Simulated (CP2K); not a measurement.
CP2K run on ZnS (P6_3mc, 16 atoms in the cell): self-consistent single point.

Method of the run: PBE, GPW, DZVP-MOLOPT-SR-GTH basis, GTH-PBE potentials (GTH_POTENTIALS) (CP2K).

```
ZnS
1.0
    3.73298     0.00000     0.00000
   -1.86649     3.23286     0.00000
    0.00000     0.00000    24.39812
Zn S
8 8
Cartesian
  0.00000   2.15524  18.29639
  1.86649   1.07762   6.09733
  0.00000   2.15524   3.04464
  1.86649   1.07762  15.24370
  0.00000   0.00000   0.00098
  0.00000   0.00000  12.20004
  1.86649   1.07762  21.35616
  0.00000   2.15524   9.15710
  0.00000   0.00000  14.48541
  0.00000   0.00000   2.28635
  1.86649   1.07762  23.64153
  0.00000   2.15524  11.44247
  0.00000   2.15524   5.33099
  1.86649   1.07762  17.53005
  1.86649   1.07762   8.39125
  0.00000   2.15524  20.59030
```

Reference input (self-consistent single point, DFT PBE, GPW, DZVP-MOLOPT-SR-GTH basis, GTH-PBE potentials (GTH_POTENTIALS)): CUTOFF = 600 Ry; REL_CUTOFF = 50 Ry; KPOINTS/SCHEME = MONKHORST-PACK 8 8 2; GAMMA_CENTERED = T; XC_FUNCTIONAL = PBE; Zn/BASIS_SET = DZVP-MOLOPT-SR-GTH-q12; Zn/POTENTIAL = GTH-PBE-q12; S/BASIS_SET = DZVP-MOLOPT-SR-GTH-q6; S/POTENTIAL = GTH-PBE-q6; METHOD = GPW; EPS_DEFAULT = 1e-10; NGRIDS = 5. This run's input differs from it in these lines:

```diff
@@ -35,4 +35,3 @@
     &KPOINTS
-      SCHEME MONKHORST-PACK 8 8 2
-      GAMMA_CENTERED T
+      SCHEME MACDONALD 7 7 1 0.07142857143 0.07142857143 0.5
     &END KPOINTS
```

The program printed (abridged):

```
 SCF WAVEFUNCTION OPTIMIZATION

  Step     Update method      Time    Convergence         Total energy    Change
     1 NoMix/Diag. 0.30E+00      -     1.63711429      -567.2816207215 -5.67E+02
     2 Broy./Diag. 0.30E+00      -     0.07640762      -565.9785119692  1.30E+00
     3 Broy./Diag. 0.30E+00      -     0.04489116      -565.8840273588  9.45E-02
     4 Broy./Diag. 0.30E+00      -     0.01490281      -566.2835822234 -4.00E-01
     5 Broy./Diag. 0.30E+00      -     0.00415492      -566.5386721614 -2.55E-01
     6 Broy./Diag. 0.30E+00      -     0.00179952      -566.4245162803  1.14E-01
     7 Broy./Diag. 0.30E+00      -     0.00005952      -566.3669433881  5.76E-02
     8 Broy./Diag. 0.30E+00      -     0.00015213      -566.3646023042  2.34E-03
     9 Broy./Diag. 0.30E+00      -     0.00001148      -566.3660634885 -1.46E-03
    10 Broy./Diag. 0.30E+00      -     0.00000558      -566.3664157286 -3.52E-04
    11 Broy./Diag. 0.30E+00      -     0.00000054      -566.3664607098 -4.50E-05
  *** SCF run converged in    11 steps ***

  Overlap energy of the core charge distribution:               0.00000003288027
  Self energy of the core charge distribution:               -830.63878182829330
  Core Hamiltonian energy:                                    247.75904029168373
  Hartree energy:                                             107.09366728497648
  Exchange-correlation energy:                                -90.58038649104560

  Total energy:                                              -566.36646070979839

 ENERGY| Total FORCE_EVAL ( QS ) energy [hartree]           -566.366459050796720

 FORCES| Atomic forces [hartree/bohr]
 FORCES|   Atom     x               y               z               |f|
 FORCES|      1  6.19209307E-06 -3.71114070E-06  2.84459061E-04   2.84550649E-04
   [... lines left out ...]

 STRESS| Analytical stress tensor [bar]
 STRESS|                        x                   y                   z
 STRESS|      x        8.32075445694E+04   8.90383849346E+01  -1.33125211466E-07
 STRESS|      y        8.90383849346E+01   8.33112179577E+04   2.88321134725E-07
 STRESS|      z       -1.33125211466E-07   2.88321134725E-07   8.33924473188E+04
 STRESS| 1/3 Trace                                             8.33037366153E+04
```

The run converged in 11 iterations. Against the reference run the free energy stays essentially unchanged (within 1 meV/atom), the pressure stays at 8.33 GPa, the largest force moves little (0.055 to 0.054 eV/Å) and the gap on the mesh goes from 2.423 to 3.101 eV.

The starting cell comes from a database of computed structures (which also holds hypothetical and non-ambient phases and stackings), without a prior relaxation at this level. Its lattice was rescaled by a random factor within 2.5 % of one. Values carry the incompleteness of an atom-centred basis. Another mesh or the band path of this cell gives a smaller gap, so this value is not converged in the mesh.

Cost on one core of a shared machine: roughly 2 min.
